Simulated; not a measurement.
Start of a relaxation of (Ga,Si)(P,Si) alloy cell GaPSi2 (zinc blende start), prepared with a machine-learned potential:

```xyz
16
Lattice="-0.0075 5.4901 5.4901 5.4826 0.0000 5.4826 5.4826 5.4826 0.0000" Properties=species:S:1:pos:R:3 pbc="T T T"
Si    -0.0140    -0.0003    -0.0003
Si     2.7416     2.7553    -0.0003
Si     2.7416    -0.0003     2.7553
Si     5.4899     2.7341     2.7341
Ga    -0.0026     2.7439     2.7439
Ga     2.7308     5.4932     2.7579
Ga     2.7308     2.7579     5.4932
Ga     5.4661     5.4932     5.4932
Si     1.3941     1.3472     1.3472
P      4.1476     4.0764     1.3191
P      4.1476     1.3191     4.0764
P      6.9049     4.0764     4.0764
Si     1.3310     4.1392     4.1392
Si     4.0848     6.8930     4.1392
Si     4.0848     4.1392     6.8930
P      6.8101     6.8965     6.8965
```

These are PBE (plane waves to 420 eV, PAW) values and carry that method's errors. No spin–orbit coupling. Its k-point mesh 4×4×4, Fermi–Dirac width 0.01 eV.

Held fixed: nothing of the cell; free forces relaxed under 0.03 eV/Å.

Problem. What does it relax into, and how much energy is released?

Solution. The energy falls by 0.341 eV, and the end has space group R3m, which the start had and the run cannot lower.

```xyz
16
Lattice="-0.0077 5.5052 5.5052 5.4975 0.0000 5.4975 5.4975 5.4975 0.0000" Properties=species:S:1:pos:R:3 pbc="T T T"
Si     0.0458    -0.0461    -0.0461
Si     2.7949     2.7029    -0.0461
Si     2.7949    -0.0461     2.7029
Si     5.5211     2.7251     2.7251
Ga     0.0237     2.7251     2.7251
Ga     2.6957     5.5506     2.8382
Ga     2.6957     2.8382     5.5506
Ga     5.4081     5.5506     5.5506
Si     1.3808     1.3680     1.3680
P      4.1061     4.1401     1.3412
P      4.1061     1.3412     4.1401
P      6.9050     4.1401     4.1401
Si     1.3186     4.0972     4.0972
Si     4.1490     6.9276     4.0972
Si     4.1490     4.0972     6.9276
P      6.8417     6.9020     6.9020
```
